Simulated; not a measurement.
Consider a 16-atom cell of (Pb,Sn)(Se,Te) started in the rock salt structure, site fractions Pb 0.750, Sn 0.250, Se 0.500, Te 0.500, short-range order -0.11 among the nearest mixed sites of the first mixed sublattice (0 is random, a negative value favours unlike neighbours), space group P1 at the end. Its start:

```yaml
crystal:
  lattice:
    - [0.00082, 6.34711, 6.34449]
    - [6.34823, -0.00007, 6.34538]
    - [6.34740, 6.34717, 0.00076]
  atoms:
    - { symbol: Pb, position: [0.98484, 0.00030, 0.00028] }
    - { symbol: Pb, position: [0.99227, 0.00735, 0.50778] }
    - { symbol: Pb, position: [0.99231, 0.50775, 0.00748] }
    - { symbol: Pb, position: [0.98392, 0.50025, 0.50013] }
    - { symbol: Sn, position: [0.51672, 0.99995, 0.00048] }
    - { symbol: Pb, position: [0.50754, 0.99250, 0.49224] }
    - { symbol: Sn, position: [0.50765, 0.49184, 0.99237] }
    - { symbol: Pb, position: [0.51359, 0.50028, 0.50031] }
    - { symbol: Te, position: [0.25775, 0.24964, 0.24254] }
    - { symbol: Te, position: [0.25361, 0.24686, 0.75317] }
    - { symbol: Te, position: [0.25644, 0.75009, 0.24393] }
    - { symbol: Se, position: [0.25377, 0.74623, 0.75359] }
    - { symbol: Se, position: [0.74638, 0.25362, 0.24625] }
    - { symbol: Se, position: [0.74334, 0.24923, 0.75680] }
    - { symbol: Se, position: [0.74616, 0.75399, 0.24603] }
    - { symbol: Te, position: [0.74370, 0.75014, 0.75663] }
```

The mixing enthalpy is taken against the end members in the rock salt type (which need not be the stable form of SnSe), relaxed in the same cell and mesh, weighted by the products of the site fractions, with SnSe and SnTe held in the symmetric form, which may not be a minimum.

Values marked by level come from PBE (plane waves to 420 eV, PAW); HSE06 (plane waves to 420 eV, PAW). Geometries and values that name no level are of the first. Spin–orbit coupling is left out; with elements this heavy it can move edges by tenths of an eV. Its k-point mesh 4×4×4, Fermi–Dirac width 0.01 eV. HSE06 ran on meshes of its own (3×3×3); its edges and gaps are taken over the mesh and over extra points off it, mostly where PBE has its edges.

```tsv
end member	weight	volume per atom (Å³)
PbSe	0.375	30.12
PbTe	0.375	35.51
SnSe	0.125	27.82
SnTe	0.125	32.92
```

Question: Predict the alloy's volume, bond lengths, mixing enthalpy and gap.

Answer: The volume per atom comes out as 32.16 Å³ and the Pb–Se bonds (within 1.22 times the sum of covalent radii) comes out as 3.159 Å on average, from 3.109 to 3.222 (19). The Pb–Te bonds (within 1.22 times the sum of covalent radii) comes out as 3.230 Å on average, from 3.180 to 3.285 (17) and the Sn–Te bonds (within 1.22 times the sum of covalent radii) is 3.180 Å on average, from 3.140 to 3.229 (7). The Se–Sn bonds (within 1.22 times the sum of covalent radii) is 3.097 Å on average, from 3.061 to 3.146 (5). The mixing enthalpy per site of the first mixed sublattice is 41 meV, the departure of the mean lattice parameter from Vegard's line is under 0.15 %, inside the noise of the relaxations and the PBE gap over the mesh and listed points off it comes out as closed or nearly so. The HSE06 gap (3×3×3 mesh) is 0.18 eV.
